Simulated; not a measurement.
We consider spinel HgCr2O4, described by r²SCAN+rVV10 (PAW).

Run with plane-wave cutoff 560 eV, 8×8×8 k mesh, Fermi–Dirac smearing 0.01 eV, spin-polarised with parallel moments, scalar-relativistic PAW data made under PBE.

The volume scan:

```csv
V (Å³/atom),E − E_lowest (meV/atom),P (GPa)
11.138,11.62,8.35
11.370,2.78,3.93
11.602,0.00,-0.01
11.834,2.63,-3.55
12.066,10.09,-6.71
```

Question: Fit the third-order Birch–Murnaghan equation and give B0 and B′.

Answer: V0 = 11.601 Å³/atom, B0 = 187 GPa, B′ = 4.6 (fit to the energies at full precision).

Note: the magnetic order was assumed, not searched for or taken from measurement; without U or exact exchange, gaps and moments of open d shells tend to come out too small.

Spin–orbit coupling is not included; it can shift volumes and moduli of such heavy elements.

Static lattice: no zero-point or thermal effects.

It cost roughly 50 core-minutes of CPU time.
